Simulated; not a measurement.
Take NaI in the rock salt structure (space group Fm-3m, No. 225) as the base.

```
NaI
1.0
    0.00000     3.26452     3.26452
    3.26452     0.00000     3.26452
    3.26452     3.26452     0.00000
I Na
1 1
Direct
  0.00000   0.00000   0.00000
  0.50000   0.50000   0.50000
```

Cartesian axes are those of the cell as printed.

Computed with PBE/PAW, no spin-orbit coupling.

Base values:

The band gap is 3.58 eV.

It is then changed as follows: a free-standing slab of 5 layers (10 atoms, 2 a layer) is cut normal to the z axis, with 15 Å of vacuum and the in-plane cell held at bulk.

Task: What happens to the band gap?

Result: The band gap increases by 0.087 eV (3.58 eV → 3.66 eV).

Task: What happens to the change of the spacing d12 from its bulk value of 3.265 Å?

Result: The change of the spacing d12 from its bulk value of 3.265 Å comes out as -1.3 %.

Spin-orbit coupling, missing from the scalar runs, can matter with I. No phonon test of stability was made.
